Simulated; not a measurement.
A computed series for Re: pressure series

The reference is Re in the hcp (Mg type) structure (space group P6_3/mmc, No. 194; a = 2.775 Å, c = 4.483 Å).

Cell and atoms are relaxed at each pressure.

The values are results of Kohn–Sham DFT with the PBE functional, run with PAW and 420 eV plane waves, no spin-orbit coupling, earlier PAW set, not measurements.

Notes on the quantities. enthalpy: H = E + PV relative to the base's energy.

| case | enthalpy | density | shortest interatomic distance |
|---|---|---|---|
| base | – | 20.68 g/cm³ | 2.755 Å |
| pressure −2 GPa | -0.19 eV/atom | 20.57 g/cm³ | 2.760 Å |
| pressure −1 GPa | -0.09 eV/atom | 20.62 g/cm³ | 2.758 Å |
| pressure 3 GPa | +0.28 eV/atom | 20.85 g/cm³ | 2.748 Å |
| pressure 7 GPa | +0.65 eV/atom | 21.07 g/cm³ | 2.738 Å |
| pressure 15 GPa | +1.37 eV/atom | 21.48 g/cm³ | 2.721 Å |
| pressure 30 GPa | +2.70 eV/atom | 22.19 g/cm³ | ? |
| pressure 50 GPa | +4.40 eV/atom | 23.05 g/cm³ | 2.658 Å |
| pressure 75 GPa | +6.45 eV/atom | 24.00 g/cm³ | 2.622 Å |
| pressure 100 GPa | +8.43 eV/atom | 24.86 g/cm³ | ? |

Task: Complete the table.

Result: 
- pressure 30 GPa, shortest interatomic distance: 2.691 Å
- pressure 100 GPa, shortest interatomic distance: 2.591 Å

Load acts through the strain it causes; cell and atoms are relaxed under it. Whether these cells are dynamically stable was not tested. Competing high-pressure phases were not computed. All final runs are without spin polarisation.
